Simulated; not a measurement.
# A self-consistent single point of a (101) slab of GaP (cut from a parent of space group no. 216; 16 atoms in the cell) with the unnamed code

Method: PBE, PAW files (plane waves; the unnamed code).

This input was run:

Unnamed-code input:
```yaml
crystal:
  lattice:
    - [5.41073300, 0.00000000, 0.00000000]
    - [0.00000000, 7.65193200, 0.00000000]
    - [0.00000000, 0.00000000, 19.78230000]
  atoms:
    - { symbol: Ga, position: [0.00000000, 0.62500000, 0.45128200] }
    - { symbol: Ga, position: [0.50000000, 0.37500000, 0.35385200] }
    - { symbol: Ga, position: [0.00000000, 0.12500000, 0.45128200] }
    - { symbol: Ga, position: [0.50000000, 0.87500000, 0.35385200] }
    - { symbol: Ga, position: [0.00000000, 0.12500000, 0.64614800] }
    - { symbol: Ga, position: [0.50000000, 0.87500000, 0.54871800] }
    - { symbol: Ga, position: [0.00000000, 0.62500000, 0.64614800] }
    - { symbol: Ga, position: [0.50000000, 0.37500000, 0.54871800] }
    - { symbol: P, position: [0.25000000, 0.37500000, 0.45128200] }
    - { symbol: P, position: [0.75000000, 0.12500000, 0.35385200] }
    - { symbol: P, position: [0.25000000, 0.87500000, 0.45128200] }
    - { symbol: P, position: [0.75000000, 0.62500000, 0.35385200] }
    - { symbol: P, position: [0.25000000, 0.87500000, 0.64614800] }
    - { symbol: P, position: [0.75000000, 0.62500000, 0.54871800] }
    - { symbol: P, position: [0.25000000, 0.37500000, 0.64614800] }
    - { symbol: P, position: [0.75000000, 0.12500000, 0.54871800] }
basis:
  ecutwfc: 420.0
kpoints:
  mp_grid: { grid: [3, 3, 1] }
hamiltonian:
  xc: pbe
  pseudopotentials: { paw: { folder: ./paw }, kind: paw }
scf:
  occupations: { method: gaussian, width: 0.1 }
output:
  forces: true
  eigenvalues: true
  stress: true
```

Output, abridged:

```
WARN dft: RAYON_NUM_THREADS=1 ignored (pool sized by the plan → 1); use --threads N
Pseudopotentials: kind: paw
Pseudopotential: Ga, paw, valence charge 13
Pseudopotential: P, paw, valence charge 5
Crystal: 16 atoms, lattice volume = 819.038 Å³
Basis set: ecut = 420 eV, 16009 PW (Γ), exchange–correlation on 80×108×270 points (8 copies of the dense FFT grid, shifted against one another)
Bands: 88, of which v1, the nominal top of the filled ones, is band 72 counted from 1 (71 counted from 0)
Symmetry: 8 space group operations
Space group: Pmn21 (ITA 31), of the structure as read, at distance tolerance 9.4e-5 Å
k-points: 4 of 9 (time reversal used)
Initial density: superposition of atomic densities (neutral atoms: chi_scale 0, normalization atom)
Initial wavefunctions: pseudopotential atomic-orbital guess
Eigensolver: davidson
Functional: x = pbe(κ = 0.804, μ = 0.2195149727645171), c = pbe(β = 0.06672455060314922)
SCF iter   1: F=—  HF=-36313.719925 eV  |F-HF|=—  |Δ(HF+E_count)|=         —  Δρ=3.21e-2  dr2=1.43e1  ethr=3.10e-3  ⟨swp⟩=9.8  Hψ=1797  notcnv=0
all-band conjugate gradients solve this SCF's bands
preconditioner: auto → Resta (q_TF=auto, 2.042 Å⁻¹)
SCF iter   2: F=—  HF=-36310.113447 eV  |F-HF|=—  |Δ(HF+E_count)|=    3.61e0  Δρ=1.44e-2  dr2=1.23e0  ethr=3.10e-3  ⟨swp⟩=3.8  Hψ=731  notcnv=0  defer=47
SCF iter   3: F=—  HF=-36310.005090 eV  |F-HF|=—  |Δ(HF+E_count)|=   1.08e-1  Δρ=5.62e-3  dr2=2.39e-1  ethr=8.55e-4  ⟨swp⟩=2.2  Hψ=596  notcnv=0  defer=47
SCF iter   4: F=—  HF=-36309.996788 eV  |F-HF|=—  |Δ(HF+E_count)|=   8.30e-3  Δρ=2.08e-3  dr2=4.23e-2  ethr=1.66e-4  ⟨swp⟩=2.0  Hψ=610  notcnv=0  defer=47
SCF iter   5: F=—  HF=-36309.993282 eV  |F-HF|=—  |Δ(HF+E_count)|=   3.51e-3  Δρ=4.52e-4  dr2=3.73e-3  ethr=2.94e-5  ⟨swp⟩=2.0  Hψ=593  notcnv=0  defer=47
SCF iter   6: F=—  HF=-36309.993742 eV  |F-HF|=—  |Δ(HF+E_count)|=   4.60e-4  Δρ=2.27e-4  dr2=5.33e-4  ethr=2.59e-6  ⟨swp⟩=2.5  Hψ=585  notcnv=0  defer=41
SCF iter   7: F=—  HF=-36309.994044 eV  |F-HF|=—  |Δ(HF+E_count)|=   3.02e-4  Δρ=9.72e-5  dr2=7.24e-5  ethr=3.70e-7  ⟨swp⟩=2.8  Hψ=641  notcnv=0  defer=37
SCF iter   8: F=—  HF=-36309.994136 eV  |F-HF|=—  |Δ(HF+E_count)|=   9.19e-5  Δρ=2.23e-5  dr2=4.85e-6  ethr=5.03e-8  ⟨swp⟩=2.0  Hψ=616  notcnv=0  defer=37
SCF iter   9: F=—  HF=-36309.994143 eV  |F-HF|=—  |Δ(HF+E_count)|=   6.88e-6  Δρ=6.61e-6  dr2=3.51e-7  ethr=3.37e-9  ⟨swp⟩=2.0  Hψ=603  notcnv=0  defer=37
SCF iter  10: F=-36309.994143 eV  HF=-36309.994143 eV  |F-HF|=7.87e-8  |Δ(HF+E_count)|=   3.13e-8  Δρ=2.83e-6  dr2=8.79e-8  ethr=6.94e-11  ⟨swp⟩=17.2  Hψ=2249  notcnv=0
SCF 1 converged in 10 iterations: F = -36309.994143 eV  dr2 = 8.79e-8
SCF converged after 10 iterations
Free energy (F): -36309.994143 eV
Harris-Foulkes:  -36309.994143 eV  (|F-HF|=7.87e-8)
Internal energy: -36309.994143 eV  (E = F + TS)
E sigma→0 (E₀):  -36309.994143 eV
Entropy (-TS):   -0.000000 eV (-0.000 meV/atom)
Fermi energy:    0.180447 eV
--- Per-component energies (eV) ---
  E_band       = -1495.201598
  E_kinetic    = 1434.016193
  E_local      = -70548.121444  (includes V_loc(G=0)·N_el)
  E_nonlocal   = -488.719856
  E_hartree    = 36168.138128
  E_xc         = -1084.091037
  E_vxc        = -927.514755  (∫ρ·V_xc dr)
  E_paw        = -20388.544810  (= ΣΔE_a)
  E_vpaw       = -3301.132601  (= ΣTr[D̂ρ^β])
  E_aug_tail   = -0.001656  (compensation charges beyond the density's cutoff)
  E_ewald      = 18597.330339
  E_smearing   = -0.000000  (= −TS)
  E_closure    = -0.000000  (closes the sum)
  Σ components = -36309.994143   (vs F -36309.994143, Δ=0.00e0)
--- Forces (eV/Å), atoms counted from 1 ---
  atom   1  Ga    -0.14467443    -0.00000000    -0.03624284
  atom   2  Ga     0.92484990     0.00000000     1.21566384
  atom   3  Ga    -0.14467443    -0.00000000    -0.03624284
  atom   4  Ga     0.92484990     0.00000000     1.21566384
  atom   5  Ga     0.92484990     0.00000000    -1.21566384
  atom   6  Ga    -0.14467443     0.00000000     0.03624284
  atom   7  Ga     0.92484990     0.00000000    -1.21566384
  atom   8  Ga    -0.14467443     0.00000000     0.03624284
  atom   9  P     -0.59578599     0.00000000    -0.64083694
  atom  10  P     -0.18436443     0.00000000    -1.37276683
  atom  11  P     -0.59578599     0.00000000    -0.64083694
  atom  12  P     -0.18436443     0.00000000    -1.37276683
  atom  13  P     -0.18436443    -0.00000000     1.37276683
  atom  14  P     -0.59578599    -0.00000000     0.64083694
  atom  15  P     -0.18436443    -0.00000000     1.37276683
  atom  16  P     -0.59578599    -0.00000000     0.64083694
  max |Σ_I F_I| component: 1.00e-4 eV/Å
--- Stress (GPa, compression-positive) ---
        0.318170      -0.000000       0.000000
        0.000000       0.852241       0.000000
        0.000000       0.000000       0.865999
  P = ⅓ Tr σ = 0.6788 GPa (6.788 kbar)
  The stress holds the Pulay correction. Without it, at fixed plane waves, as pw.x and ABINIT print it: P = 0.6684 GPa
--- Band table (eV) ---
  k-point 0: bands = ["-14.9112", "-14.9083", "-14.9083", "-14.9010", "-14.8949", "-14.8936", "-14.8858", "-14.8858", "-14.8622", "-14.8622", "-14.8286", "-14.8282", "-14.8101", "-14.7887", "-14.7887", "-14.7726", "-14.7600", "-14.7502", "-14.7502", [...]
  k-point 1: bands = ["-14.9080", "-14.9068", "-14.9051", "-14.9005", "-14.8920", "-14.8907", "-14.8866", "-14.8840", "-14.8595", "-14.8567", "-14.8422", "-14.8393", "-14.8038", "-14.7961", "-14.7779", "-14.7706", "-14.7529", "-14.7494", "-14.7439", [...]
  k-point 2: bands = ["-14.9041", "-14.9025", "-14.9025", "-14.9018", "-14.8980", "-14.8948", "-14.8856", "-14.8856", "-14.8620", "-14.8620", "-14.8287", "-14.8285", "-14.8021", "-14.7918", "-14.7918", "-14.7796", "-14.7498", "-14.7452", "-14.7452", [...]
  k-point 3: bands = ["-14.9023", "-14.9022", "-14.9008", "-14.8997", "-14.8937", "-14.8917", "-14.8862", "-14.8850", "-14.8577", "-14.8564", "-14.8403", "-14.8392", "-14.7973", "-14.7935", "-14.7847", "-14.7786", "-14.7434", "-14.7416", "-14.7409", [...]
```

The run converged in 10 iterations.

The starting cell comes from a database of computed structures (which also holds hypothetical and non-ambient phases and stackings), without a prior relaxation at this level. The slab is cut from that crystal, and its faces are unrelaxed. Its lattice was rescaled in the plane by a random factor within 2.5 % of one. Spin polarisation is off, though cut faces can carry moments; a gap of a slab can lie between surface states. Forces in this geometry exceed 1 eV/Å.
